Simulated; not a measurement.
## (Al,Ga)N: AlGaN2

A 32-atom cell of (Al,Ga)N started in the wurtzite structure, site fractions Al 0.500, Ga 0.500, short-range order -0.33 in the first shell of the mixed sites (0 is random, a negative value favours unlike neighbours), space group Pmc2_1 at the end, an ordered arrangement that its symmetry holds.

The mixing enthalpy is taken against the end members in the wurtzite type, relaxed in the same cell and mesh.

Calculation: PBE (plane waves to 420 eV, PAW). Scalar-relativistic, without spin–orbit coupling; PBE gaps are too small against experiment. Its k-point mesh 4×4×2, Fermi–Dirac width 0.01 eV.

The volume per atom is 11.20 Å³ and the Al–N bonds comes out as 1.906 Å on average, from 1.902 to 1.908 (32). The Ga–N bonds is 1.970 Å on average, from 1.964 to 1.980 (32). The mixing enthalpy per site of the mixed sublattice comes out as 8 meV, the departure of the mean lattice parameter from Vegard's line is under 0.15 %, inside the noise of the relaxations and the PBE gap over the mesh and listed points off it is 2.84 eV. The gap bowing from this cell (PBE) is 0.1 eV.

```xyz
32
Lattice="6.3398 -0.0046 0.0000 -3.1739 5.4974 0.0000 0.0000 0.0000 10.2842" Properties=species:S:1:pos:R:3 pbc="T T T"
Al    -0.0057     1.8292    -0.0069
Al    -0.0057     1.8292     5.1352
Al    -1.5926     4.5779    -0.0069
Al    -1.5926     4.5779     5.1352
Ga     3.1771     1.8343    -0.0033
Ga     3.1771     1.8343     5.1388
Ga     1.5902     4.5830    -0.0033
Ga     1.5902     4.5830     5.1388
Ga     1.5757     0.9097     2.5677
Ga     1.5757     0.9097     7.7098
Ga    -0.0112     3.6584     2.5677
Ga    -0.0112     3.6584     7.7098
Al     4.7585     0.9149     2.5641
Al     4.7585     0.9149     7.7062
Al     3.1716     3.6636     2.5641
Al     3.1716     3.6636     7.7062
N     -0.0373     1.8109     1.9007
N     -0.0373     1.8109     7.0428
N     -1.6243     4.5596     1.9007
N     -1.6243     4.5596     7.0428
N      3.2025     1.8490     1.9764
N      3.2025     1.8490     7.1185
N      1.6156     4.5977     1.9764
N      1.6156     4.5977     7.1185
N      1.5503     0.8951     4.5474
N      1.5503     0.8951     9.6895
N     -0.0367     3.6437     4.5474
N     -0.0367     3.6437     9.6895
N      4.7902     0.9331     4.4718
N      4.7902     0.9331     9.6139
N      3.2032     3.6818     4.4718
N      3.2032     3.6818     9.6139
```
